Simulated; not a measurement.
Consider a (001) superlattice of 3 layers of BaO and 17 of LiBr (both in the rock salt type), in-plane lattice that of LiBr; the cell holds Ba3O3Li17Br17.

These are PBE (plane waves to 420 eV, PAW) values and carry that method's errors. No spin–orbit coupling; PBE gaps are too small against experiment. Its k-point mesh 6×6×1, Fermi–Dirac width 0.01 eV.

Predict its period and gap.

period: 56.39 Å
in-plane lattice vector: 3.896 Å
strain of bulk BaO held on this lattice, in plane and along the normal: -1.14 %, then +0.95 %
PBE gap of the superlattice over the mesh and listed points off it: 1.90 eV
